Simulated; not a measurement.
## Worked sum: energy of one form of K2TiOF4 over another

This concerns the energy of one form of K2TiOF4 over another. The value is E(A) − E(B), in meV per atom.

A: K2TiOF4 (P4mm), 8 atoms in the cell; this is a structure built by hand that this text hasn't matched to a measured one; spin state with PBE: run without spin.
```
CELL_PARAMETERS angstrom
      0.00000     0.00000     3.86631
      6.08968     0.00000     0.00000
      0.00000     6.08968     0.00000
ATOMIC_POSITIONS crystal
  Ti 0.04351 0.00000 0.00000
  O  0.49430 0.00000 0.00000
  F  0.99721 0.22412 0.22412
  F  0.99721 0.77588 0.77588
  F  0.99721 0.22412 0.77588
  F  0.99721 0.77588 0.22412
  K  0.51833 0.00000 0.50000
  K  0.51833 0.50000 0.00000
```

B: K2TiOF4 (P4/mmm), 8 atoms in the cell; the centrosymmetric parent of A, with Ti held by symmetry midway between its O neighbours along the chain, where A has it shifted off-centre, so B need not be a minimum; this is a structure built by hand that this text hasn't matched to a measured one; spin state with PBE: run without spin.
```
CELL_PARAMETERS angstrom
      0.00000     0.00000     3.77910
      6.10793     0.00000     0.00000
      0.00000     6.10793     0.00000
ATOMIC_POSITIONS crystal
  Ti 0.00000 0.00000 0.00000
  O  0.50000 0.00000 0.00000
  F  0.00000 0.22463 0.22463
  F  0.00000 0.77537 0.77537
  F  0.00000 0.22463 0.77537
  F  0.00000 0.77537 0.22463
  K  0.50000 0.00000 0.50000
  K  0.50000 0.50000 0.00000
```

Method: PAW, neutral cells at 0 K with nuclei at rest, on structures from PBE. The program runs with its default PAW set. Other levels take these structures. The lattices are those relaxed with PBE, so at other levels the solids can be strained, which adds to the spread. A dispersion term (D3(BJ), or D4 for r2SCAN) was computed beside these levels and is taken off wherever the name lacks it.

Total energies of the cells in eV, at zero smearing width. They compare only within one column; the weights balance every element.

| cell | atoms | weight | PBE | r2SCAN+D4 |
|---|---|---|---|---|
| A: K2TiOF4 (P4mm) | 8 | +1 | -9387.41687 | -9409.81488 |
| B: K2TiOF4 (P4/mmm) | 8 | −1 | -9387.37388 | -9409.80554 |

PBE: (-9387.41687) − (-9387.37388) = -0.043 eV; dividing by 8 atoms gives -5 meV/atom.

r2SCAN+D4: (-9409.81488) − (-9409.80554) = -0.009 eV; dividing by 8 atoms gives -1 meV/atom.

What follows from the PBE value: Against the thermal energy at 300 K, k_BT = 25.9 meV, the difference of 5.4 meV per atom is 0.21 k_BT. It is the energy gained when Ti moves off-centre and the cell relaxes with it, not a gap between two forms known to be stable.
